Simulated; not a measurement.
Cell of (GaAs)4/(InAs)5 zinc blende (111) superlattice on GaAs, relaxed at this level with a, b, angles of the cell held:

```yaml
crystal:
  lattice:
    - [4.06308, 0.00000, 0.00000]
    - [-2.03154, 3.51873, 0.00000]
    - [0.00000, 0.00000, 31.92726]
  atoms:
    - { symbol: Ga, position: [0.00000, 0.00000, 0.99854] }
    - { symbol: As, position: [0.00000, 0.00000, 0.07648] }
    - { symbol: Ga, position: [0.33333, 0.66667, 0.10247] }
    - { symbol: As, position: [0.33333, 0.66667, 0.18040] }
    - { symbol: Ga, position: [0.66667, 0.33333, 0.20639] }
    - { symbol: As, position: [0.66667, 0.33333, 0.28435] }
    - { symbol: Ga, position: [0.00000, 0.00000, 0.31023] }
    - { symbol: As, position: [0.00000, 0.00000, 0.38772] }
    - { symbol: In, position: [0.33333, 0.66667, 0.42142] }
    - { symbol: As, position: [0.33333, 0.66667, 0.50440] }
    - { symbol: In, position: [0.66667, 0.33333, 0.53832] }
    - { symbol: As, position: [0.66667, 0.33333, 0.62128] }
    - { symbol: In, position: [0.00000, 0.00000, 0.65525] }
    - { symbol: As, position: [0.00000, 0.00000, 0.73819] }
    - { symbol: In, position: [0.33333, 0.66667, 0.77214] }
    - { symbol: As, position: [0.33333, 0.66667, 0.85505] }
    - { symbol: In, position: [0.66667, 0.33333, 0.88900] }
    - { symbol: As, position: [0.66667, 0.33333, 0.97247] }
```

All values below come from PBE (plane waves to 420 eV, PAW). No spin–orbit coupling. Its k-point mesh 9×9×1, Fermi–Dirac width 0.01 eV.

Question: Give the plane-averaged electrostatic potential energy of an electron along the normal (the smooth PAW potential), about its mean over the cell.

Answer: (z (Å), V (eV)): (0.000, -2.89); (0.296, -0.83); (0.591, 1.37); (0.739, 2.64); (1.035, 4.38); (1.330, 4.50); (1.626, 2.79); (1.922, 0.90); (2.069, 0.59); (2.365, -0.02); (2.661, -2.34); (2.956, -4.22); (3.252, -3.37); (3.400, -2.27); (3.695, -0.27); (3.991, 2.08); (4.287, 4.15); (4.582, 4.61); (4.878, 3.33); (5.026, 2.13); (5.321, 0.70); (5.617, 0.25); (5.912, -1.74); (6.208, -3.99); (6.356, -4.28); (6.652, -2.76); (6.947, -0.71); (7.243, 1.52); (7.538, 3.83); (7.686, 4.43); (7.982, 4.47); (8.277, 2.67); (8.573, 0.84); (8.869, 0.39); (9.016, -0.12); (9.312, -2.49); (9.608, -4.26); (9.903, -3.25); (10.199, -1.11); (10.347, -0.11); (10.642, 2.29); (10.938, 4.32); (11.234, 4.72); (11.529, 3.35); (11.677, 2.23); (11.973, 1.17); (12.268, 0.98); (12.564, -0.91); (12.860, -4.61); (13.155, -6.12); (13.303, -5.79); (13.599, -4.73); (13.894, -2.63); (14.190, 0.71); (14.486, 3.59); (14.633, 4.32); (14.929, 4.75); (15.225, 3.55); (15.520, 1.57); (15.816, 1.14); (15.964, 1.05); (16.259, -0.54); (16.555, -4.21); (16.851, -6.10); (17.146, -5.42); (17.294, -4.90); (17.590, -2.99); (17.885, 0.25); (18.181, 3.32); (18.476, 4.62); (18.624, 4.75); (18.920, 3.80); (19.215, 1.73); (19.511, 1.14); (19.807, 0.75); (20.102, -1.84); (20.250, -3.77); (20.546, -6.06); (20.841, -5.55); (21.137, -4.37); (21.433, -1.91); (21.580, -0.21); (21.876, 3.02); (22.172, 4.53); (22.467, 4.62); (22.763, 2.98); (22.911, 1.93); (23.206, 1.14); (23.502, 0.89); (23.798, -1.37); (24.093, -5.00); (24.241, -5.96); (24.537, -5.66); (24.832, -4.57); (25.128, -2.30); (25.424, 1.12); (25.571, 2.70); (25.867, 4.43); (26.163, 4.70); (26.458, 3.27); (26.754, 1.43); (26.902, 1.17); (27.197, 1.00); (27.493, -0.93); (27.789, -4.63); (28.084, -6.09); (28.380, -5.30); (28.528, -4.74); (28.823, -2.66); (29.119, 0.66); (29.414, 3.51); (29.710, 4.58); (29.858, 4.61); (30.154, 3.39); (30.449, 1.22); (30.745, 0.52); (31.040, -0.43); (31.188, -1.63); (31.484, -3.94); (31.779, -3.89)
